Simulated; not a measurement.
Antifluorite Rb2S, treated with dielectric-dependent PBEsol hybrid (PAW).

Settings: plane-wave cutoff 460 eV, 6×6×6 k mesh, Fermi–Dirac smearing 0.01 eV, scalar-relativistic PAW data made under PBE.

Cell (relaxed with PBEsol):

Space group Fm-3m (No. 225); a = b = c = 7.6737 Å, α = β = γ = 90.00°

```
atom  site  symmetry       x       y       z
----  ----  --------  ------  ------  ------
Rb      8c      -43m  0.2500  0.2500  0.2500
S       4a      m-3m  0.0000  0.0000  0.0000
```
(The calculation used a cell of 3 atoms; values per cell refer to that cell.)

### Question
What does this level give for the band gap and smallest direct gap on the k points sampled?

### Answer

- band gap: 3.98 eV (on the SCF k mesh)
- smallest direct gap on the k points sampled: 4.43 eV

Spin–orbit coupling is not included.

The result took around 90 core-seconds (rough).

The program is an electronic-structure code.
